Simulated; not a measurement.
Consider MgSe in the rock salt structure (space group Fm-3m, No. 225; a = 5.450 Å). Axes: x, y, z lie along the cube axes.

Perturbation: the cell is stretched by 1.47 % along z with no lateral relaxation; the atoms relax in the strained cell.

Levels (PAW): PBEsol (420 eV, without spin-orbit coupling); r2SCAN (500 eV, no spin-orbit coupling); HSE06 (420 eV, scalar-relativistic without spin-orbit coupling).

One geometry, relaxed with PBEsol, under each level:

```tsv
level	band gap	lowest conduction level above the VBM at special points	electron mass	hole mass	pressure
PBEsol	1.69 eV	X 1.69 eV; M 1.75 eV; Γ 2.36 eV; S₀ 3.04 eV	0.48 mₑ along k, 0.24 mₑ across (at X)	0.15 mₑ along z, 0.80 mₑ across (at Γ)	-0.89 GPa
r2SCAN	2.41 eV	X 2.41 eV; M 2.48 eV; Γ 3.38 eV; S₀ 3.75 eV	0.47 mₑ along k, 0.25 mₑ across (at X)	0.19 mₑ along z, 0.81 mₑ across (at Γ)	-0.13 GPa
HSE06	…	…	–	–	–
```

**Question.** Give the withheld HSE06 results.

**Answer.** 
- HSE06, band gap: 2.58 eV
- HSE06, lowest conduction level above the VBM at special points: X 2.58 eV; M 2.65 eV; Γ 3.46 eV

Single points use the geometry relaxed with PBEsol. Their cutoffs differ, which shifts pressures a little. HSE06 was sampled on its mesh, a few special points and the semilocal edge points, so its gap is an upper bound. Masses are band curvatures over ±0.01 Å⁻¹ around the edge. Along k means along the line from Γ to the band edge. No phonon test of stability was made. Labels are those of the standard path for the cell's own space group.
